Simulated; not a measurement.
CdS under a change: Li interstitial (started 2.40 Å from the nearest host atom), symmetric start

Base system: an 8-atom supercell of CdS in the zinc blende structure (space group F-43m, No. 216; a = 5.878 Å) at its relaxed geometry.

One thing is altered: a neutral Li interstitial (started 2.40 Å from the nearest host atom), symmetric start, atoms relaxed at fixed cell.

Level of theory: r2SCAN, no spin-orbit coupling. Settings: 4×4×4 k-points, 0.01 eV Fermi–Dirac smearing.

```tsv
quantity	base	changed	shift
pressure	0.0 GPa	4.7 GPa	+4.7 GPa
largest displacement of a host atom from its site in the perfect cell	–	0.05 Å	–
final site of the added atom	–	4 S at 2.50–2.51 Å (tetrahedral)	–
```

Cost of the whole job for the changed cell (relaxation, final SCF and bands): roughly 8 core-minutes.

The magnetic state is the one reached from the starting moments; the real material's order can differ, and small cells can't hold many antiferromagnetic ones. The cell is small, so the values are those of an ordered compound at a high defect concentration; dilute-limit values will differ. The mesh was chosen for an insulator and is coarse for the gapless case. The defect started on the symmetric site and kept its symmetry, so it may sit on a saddle. Seeded moments were not kept for Li interstitial (started 2.40 Å from the nearest host atom). The defect cell is spin-polarised and ends with 0.0 μB.
